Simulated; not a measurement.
## A series of runs on Sb₂Te₃ (R-3m, 5 atoms in the cell)

```yaml
crystal:
  lattice:
    - [2.19242, 1.26579, 10.79161]
    - [-2.19242, 1.26579, 10.79161]
    - [0.00000, -2.53159, 10.79161]
  atoms:
    - { symbol: Sb, position: [0.60420, 0.60420, 0.60420] }
    - { symbol: Sb, position: [0.39580, 0.39580, 0.39580] }
    - { symbol: Te, position: [0.78254, 0.78254, 0.78254] }
    - { symbol: Te, position: [0.21746, 0.21746, 0.21746] }
    - { symbol: Te, position: [0.00000, 0.00000, 0.00000] }
```

Base run A: PBE, PAW files, self-consistent single point.

Its settings: basis.ecutwfc = 30.9 Ry; kpoints.mp_grid.grid = 7 7 7; hamiltonian.xc = pbe; hamiltonian.pseudopotentials = {kind: paw} (an earlier, softer set of the program's PAW files); scf.occupations.method = cold; scf.occupations.width = 0.0037 Ry.

The starting cell comes from a database of computed structures (which also holds hypothetical and non-ambient phases and stackings), without a prior relaxation at this level. Its lattice was rescaled by a random factor within 2.5 % of one. Spin-orbit coupling is off. The program's pressure includes its estimate of the finite-basis (Pulay) stress.

ΔF is the free energy per atom less that of run A. A dash stands where there is no value to compare (another energy zero or no entropy term, no result, no spin, no clean gap, or a mesh too coarse for one). 

| run | change | ΔF (meV/atom) | pressure (GPa) | largest force (eV/Å) | gap on the mesh (eV) | TS (meV/atom) |
|---|---|---|---|---|---|---|
| A | base | 0.00 | -1.67 | 0.258 | 0.307 | 0.0 |
| B | scf.occupations.width: 0.0037 Ry → 0.0018 Ry | 0.00 | -1.67 | 0.258 | 0.307 | 0.0 |
| C | scf.occupations.width: 0.0037 Ry → 0.0147 Ry; width narrowed by the program to 0.0476 eV | 0.00 | -1.67 | 0.258 | 0.307 | 0.0 |
| D | scf.occupations.width: 0.0037 Ry → 0.0367 Ry | 20.5 | -1.95 | 0.234 | – | -44.4 |

Run D against A: The free energy rises by 20.5 meV/atom, the pressure goes from -1.67 to -1.95 GPa and the largest force goes from 0.258 to 0.234 eV/Å.

Run B against A: The free energy is nearly the same (within 1 meV/atom), the pressure stays at -1.67 GPa, the largest force stays at 0.258 eV/Å and the gap on the mesh stays at 0.307 eV.

Run C against A: The free energy hardly moves (within 1 meV/atom), the pressure stays at -1.67 GPa, the largest force stays at 0.258 eV/Å and the gap on the mesh stays at 0.307 eV.

Left out of this page: 1 run of the series unsound by tests on forces, stress, charge or solver warnings.

Keys are those of the program.
